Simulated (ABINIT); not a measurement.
**A self-consistent single point of BaTiO3 (P4mm, 5 atoms in the cell) with ABINIT**

Method: PBE, norm-conserving pseudopotentials (PseudoDojo nc-sr-05 PBE standard) (plane waves; ABINIT).

This input was run:

```
# BaTiO3, PseudoDojo nc-sr-05 PBE standard
pp_dirpath "./"
pseudos "Ba.upf, Ti.upf, O.upf"
acell 3*1.0
rprim
         7.5400072373    0.0000000000    0.0000000000
         0.0000000000    7.5400072373    0.0000000000
         0.0000000000    0.0000000000    7.6344935435
natom 5
ntypat 3
znucl 56 22 8
typat 1 2 3 3 3
xred
         0.0000000000    0.0000000000    0.0000000000
         0.5000000000    0.5000000000    0.5130000000
         0.5000000000    0.5000000000    0.9770000000
         0.0000000000    0.5000000000    0.4870000000
         0.5000000000    0.0000000000    0.4870000000
ecut 42 Ha
occopt 3
tsmear 0.00183747
nband 27
kptopt 1
ngkpt 7 7 7
nshiftk 1
shiftk 0 0 0
nstep 100
tolvrs 1.0e-10
prtwf 0
prtden 0
enunit 2
```

Log, with long lists cut:

```
 Symmetries : space group P4 m m (# 99); Bravais tP (primitive tetrag.)

 -outvars: echo values of preprocessed input variables --------
            acell      1.0000000000E+00  1.0000000000E+00  1.0000000000E+00 Bohr
             ecut      4.20000000E+01 Hartree
           enunit           2
              ixc     -101130
         kptrlatt        7    0    0      0    7    0      0    0    7
          kptrlen      5.27800507E+01
            natom           5
            nband          27
            ngfft          45      45      48
             nkpt          40
            nstep         100
             nsym           8
           ntypat           3
           occopt           3
            rprim      7.5400072373E+00  0.0000000000E+00  0.0000000000E+00
                       0.0000000000E+00  7.5400072373E+00  0.0000000000E+00
                       0.0000000000E+00  0.0000000000E+00  7.6344935435E+00
          spgroup          99
           tolvrs      1.00000000E-10
           tsmear      1.83747000E-03 Hartree
            typat      1  2  3  3  3
             xred      0.0000000000E+00  0.0000000000E+00  0.0000000000E+00
                       5.0000000000E-01  5.0000000000E-01  5.1300000000E-01
                       5.0000000000E-01  5.0000000000E-01  9.7700000000E-01
                       0.0000000000E+00  5.0000000000E-01  4.8700000000E-01
                       5.0000000000E-01  0.0000000000E+00  4.8700000000E-01
            znucl       56.00000   22.00000    8.00000

== DATASET  1 ==================================================================

 Real(R)+Recip(G) space primitive vectors, cartesian coordinates (Bohr,Bohr^-1):
 R(1)=  7.5400072  0.0000000  0.0000000  G(1)=  0.1326259  0.0000000  0.0000000
 R(2)=  0.0000000  7.5400072  0.0000000  G(2)=  0.0000000  0.1326259  0.0000000
 R(3)=  0.0000000  0.0000000  7.6344935  G(3)=  0.0000000  0.0000000  0.1309845
 Unit cell volume ucvol=  4.3403401E+02 bohr^3
 Angles (23,13,12)=  9.00000000E+01  9.00000000E+01  9.00000000E+01 degrees

 getcut: wavevector=  0.0000  0.0000  0.0000  ngfft=  45  45  48
         ecut(hartree)=     42.000   => boxcut(ratio)=   2.00028

12 -101130 3 -1 1950                          pspcod,pspxc,lmax,lloc,mmax
     nproj     2     2     2     2

12 -101130 2 -1 1586                          pspcod,pspxc,lmax,lloc,mmax
     nproj     2     2     2     0

12 -101130 2 -1 936                           pspcod,pspxc,lmax,lloc,mmax
     nproj     2     2     1     0

   2.25753996E+03                                ecore*ucvol(ha*bohr**3)

_setup2: Arith. and geom. avg. npw (full set) are    5642.085    5642.071

--- !BeginCycle
solver: {iscf: 7, nstep: 100, nline: 4, wfoptalg: 0, }
tolerances: {tolvrs: 1.00E-10, }
...

     iter   Etot(hartree)      deltaE(h)  residm     vres2
 ETOT  1  -136.63949038864    -1.366E+02 1.390E-01 2.088E+03
 ETOT  2  -126.84780396035     9.792E+00 1.242E-01 3.927E+04
 ETOT  3  -137.20248660331    -1.035E+01 3.585E-02 6.115E+02
 ETOT  4  -137.22344614671    -2.096E-02 2.515E-02 3.803E+02
 ETOT  5  -137.27804096101    -5.459E-02 1.979E-02 1.068E+02
 ETOT  6  -137.29253003529    -1.449E-02 7.829E-03 3.085E+01
   [... 5 lines left out ...]
 ETOT 12  -137.29854585370     1.152E-09 4.709E-04 1.209E-05
 ETOT 13  -137.29854585662    -2.912E-09 4.966E-04 2.346E-07
 ETOT 14  -137.29854585666    -4.786E-11 3.013E-04 2.809E-09
 ETOT 15  -137.29854585668    -1.145E-11 5.063E-04 2.019E-10
 ETOT 16  -137.29854585667     3.865E-12 2.558E-04 5.169E-12

 At SCF step   16       vres2   =  5.17E-12 < tolvrs=  1.00E-10 =>converged.

 Cartesian components of stress tensor (hartree/bohr^3)
  sigma(1 1)= -7.70624899E-05  sigma(3 2)=  0.00000000E+00
  sigma(2 2)= -7.70624899E-05  sigma(3 1)=  0.00000000E+00
  sigma(3 3)= -8.56535740E-05  sigma(2 1)=  0.00000000E+00

 ----iterations are completed or convergence reached----

 reduced coordinates (array xred) for    5 atoms
       0.000000000000      0.000000000000      0.000000000000
       0.500000000000      0.500000000000      0.513000000000
       0.500000000000      0.500000000000      0.977000000000
       0.000000000000      0.500000000000      0.487000000000
       0.500000000000      0.000000000000      0.487000000000
 cartesian forces (eV/Angstrom) at end:
    1     -0.00000000000000    -0.00000000000000     0.01069706369535
    2     -0.00000000000000    -0.00000000000000     0.18294291147935
    3     -0.00000000000000    -0.00000000000000    -0.10392780432959
    4     -0.00000000000000    -0.00000000000000    -0.04485608542255
    5     -0.00000000000000    -0.00000000000000    -0.04485608542255
 frms,max,avg= 5.6808251E-02 1.8294291E-01   0.000E+00  0.000E+00 -1.199E-04 e/A
 length scales=  1.000000000000  1.000000000000  1.000000000000 bohr
              =  0.529177208590  0.529177208590  0.529177208590 angstroms
 Fermi (or HOMO) energy (hartree) =   0.28553   Average Vxc (hartree)=  -0.41987
 Eigenvalues (hartree) for nkpt=  40  k points:
 kpt#   1, nband= 27, wtk=  0.00292, kpt=  0.0000  0.0000  0.0000 (reduced coord)
  -1.82586   -0.95410   -0.95247   -0.95247   -0.65807   -0.36808   -0.34463   -0.34244
  -0.11387   -0.11310   -0.11310    0.16483    0.16612    0.16612    0.20337    0.20337
   0.20772    0.23826    0.23986    0.23986    0.31938    0.32814    0.32814    0.40152
   0.40476    0.43608    0.44175
      occupation numbers for kpt#   1
   2.00000    2.00000    2.00000    2.00000    2.00000    2.00000    2.00000    2.00000
   2.00000    2.00000    2.00000    2.00000    2.00000    2.00000    2.00000    2.00000
   2.00000    2.00000    2.00000    2.00000    0.00000    0.00000    0.00000    0.00000
   0.00000    0.00000    0.00000
 prteigrs : prtvol=0 or 1, do not print more k-points.

 Fermi (or HOMO) energy (eV) =   7.76975   Average Vxc (eV)= -11.42530
 Eigenvalues (   eV  ) for nkpt=  40  k points:
 kpt#   1, nband= 27, wtk=  0.00292, kpt=  0.0000  0.0000  0.0000 (reduced coord)
 -49.68429  -25.96243  -25.91806  -25.91806  -17.90688  -10.01608   -9.37787   -9.31816
  -3.09861   -3.07768   -3.07768    4.48517    4.52025    4.52025    5.53392    5.53392
   5.65245    6.48351    6.52694    6.52694    8.69069    8.92909    8.92909   10.92596
  11.01414   11.86634   12.02071
 prteigrs : prtvol=0 or 1, do not print more k-points.

--- !EnergyTerms
comment             : Components of total free energy in Hartree
kinetic             :  6.27759927981012E+01
hartree             :  2.99275495431045E+01
xc                  : -2.79622208402607E+01
Ewald energy        : -1.03405320605391E+02
psp_core            :  5.20129741465804E+00
local_psp           : -1.00955551796471E+02
non_local_psp       : -2.88029237040011E+00
internal            : -1.37298545856659E+02
'-kT*entropy'       : -1.35215201812389E-11
total_energy        : -1.37298545856673E+02
total_energy_eV     : -3.73608343472573E+03
band_energy         : -1.03318957676229E+01
...

-Cartesian components of stress tensor (GPa)         [Pressure=  2.3515E+00 GPa]
- sigma(1 1)= -2.26725635E+00  sigma(3 2)=  0.00000000E+00
- sigma(2 2)= -2.26725635E+00  sigma(3 1)=  0.00000000E+00
- sigma(3 3)= -2.52001473E+00  sigma(2 1)=  0.00000000E+00

 Calculation completed.
```

The run converged in 16 iterations.

The starting cell has typed, rounded lattice constants, without a prior relaxation at this level.

Cost on one core of a shared machine: roughly 10 min.
